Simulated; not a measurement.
Start of a relaxation of (MgSe)1/(ScAs)13 rock salt (110) superlattice on MgSe (ScAs held to the in-plane lattice of MgSe):

```xyz
28
Lattice="3.8945 0.0000 0.0000 0.0000 5.5074 0.0000 0.0000 0.0000 27.1055" Properties=species:S:1:pos:R:3 pbc="T T T"
Mg     0.0000     0.0000     0.0000
Se     0.0000     2.7537     0.0000
Sc     1.9473     2.7537     1.9413
As     1.9473     0.0000     1.9413
Sc     0.0000     0.0000     3.8765
As     0.0000     2.7537     3.8765
Sc     1.9473     2.7537     5.8118
As     1.9473     0.0000     5.8118
Sc     0.0000     0.0000     7.7470
As     0.0000     2.7537     7.7470
Sc     1.9473     2.7537     9.6823
As     1.9473     0.0000     9.6823
Sc     0.0000     0.0000    11.6175
As     0.0000     2.7537    11.6175
Sc     1.9473     2.7537    13.5528
As     1.9473     0.0000    13.5528
Sc     0.0000     0.0000    15.4880
As     0.0000     2.7537    15.4880
Sc     1.9473     2.7537    17.4233
As     1.9473     0.0000    17.4233
Sc     0.0000     0.0000    19.3585
As     0.0000     2.7537    19.3585
Sc     1.9473     2.7537    21.2938
As     1.9473     0.0000    21.2938
Sc     0.0000     0.0000    23.2290
As     0.0000     2.7537    23.2290
Sc     1.9473     2.7537    25.1643
As     1.9473     0.0000    25.1643
```

Computed with PBE (plane waves to 420 eV, PAW). Spin–orbit coupling is left out. Its k-point mesh 10×7×2, Fermi–Dirac width 0.05 eV.

Held fixed: cell quantities a, b, angles; free forces relaxed under 0.02 eV/Å.

Q: What does it relax into, and how much energy is released?

A: The energy falls by 0.042 eV, and the end has space group Pmmm, which the start had and the run cannot lower.

```xyz
28
Lattice="3.8945 0.0000 0.0000 0.0000 5.5074 0.0000 0.0000 0.0000 27.1460" Properties=species:S:1:pos:R:3 pbc="T T T"
Mg     0.0000     0.0000     0.0000
Se     0.0000     2.7537     0.0000
Sc     1.9473     2.7537     2.0192
As     1.9473     0.0000     1.9607
Sc     0.0000     0.0000     3.8780
As     0.0000     2.7537     3.9011
Sc     1.9473     2.7537     5.8491
As     1.9473     0.0000     5.8375
Sc     0.0000     0.0000     7.7674
As     0.0000     2.7537     7.7694
Sc     1.9473     2.7537     9.7080
As     1.9473     0.0000     9.7049
Sc     0.0000     0.0000    11.6387
As     0.0000     2.7537    11.6379
Sc     1.9473     2.7537    13.5730
As     1.9473     0.0000    13.5730
Sc     0.0000     0.0000    15.5072
As     0.0000     2.7537    15.5081
Sc     1.9473     2.7537    17.4380
As     1.9473     0.0000    17.4411
Sc     0.0000     0.0000    19.3786
As     0.0000     2.7537    19.3766
Sc     1.9473     2.7537    21.2969
As     1.9473     0.0000    21.3085
Sc     0.0000     0.0000    23.2679
As     0.0000     2.7537    23.2449
Sc     1.9473     2.7537    25.1268
As     1.9473     0.0000    25.1853
```
